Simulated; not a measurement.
# How far a parabola holds: energy against volume of cubic perovskite TlCdF₃

System: cubic perovskite TlCdF₃. Method: r²SCAN (plane waves, PAW). Numerical settings: plane-wave cutoff 560 eV, 8×8×8 k mesh, Fermi–Dirac smearing 0.01 eV, scalar-relativistic PAW data made under PBE. The cell has no free parameter but its volume, all volumes share cutoff and mesh, and the runs aren't spin-polarised. Energies are free energies at the run's smearing, counted from the lowest row; static lattice.

| V (Å³/atom) | E (meV/atom) |
|---|---|
| 16.110 | ? |
| 16.453 | 6.44 |
| 16.796 | 1.54 |
| 17.138 | 0.00 |
| 17.481 | 1.44 |
| 17.824 | 5.53 |

**Question.** Using a parabola, estimate the missing E at V = 16.110 from the other rows, showing the fit.

**Answer.** With u = V - 17.1, the rows have u = -0.6470, -0.3040, 0.0380, 0.3810, 0.7240. Least squares gives E = 0.038 - 1.5414·u + 12.7418·u². Residuals (row less fit): 0.071, -0.144, 0.002, 0.140, -0.071; standard error 0.159 (degrees of freedom: 2). The fitted curve has its minimum at V = 17.2, where E = -0.01. Its curvature is d²E/dV² = 2 × 12.7418 meV/Å⁶, so B = V0·d²E/dV² × 0.1602 = 70.1 GPa. At the withheld row, u = -0.9900, so E = 0.038 - 1.5414 × (-0.9900) + 12.7418 × (-0.9900)² = 14.052 meV/atom. The calculation gives 15.14 meV/atom, 1.088 meV/atom above the prediction (7.2 % of the range of E in the table). The row lies outside the fitted rows, so this is an extrapolation. From the scatter of the fitted rows alone, a prediction at this place has a standard error of 0.376 meV/atom, so the miss is 2.9 times that.

The residuals are curvature that a parabola lacks, not noise. A solid that stiffens under compression and softens on expansion lies above the parabola at the compressed end and under it at the expanded end, as this row does. A third-order Birch-Murnaghan fit to the whole scan has B0 = 69.7 GPa. Only scans are tabulated whose curvature falls smoothly with volume, and where the parabola meets the shown rows within 5 % of their range and misses the end by 0.1 meV or more.

Note: the relaxation could not lower the start's symmetry, so the cell can be a saddle point above a distorted one.

Spin–orbit coupling is not included; it can shift volumes and moduli of such heavy elements.
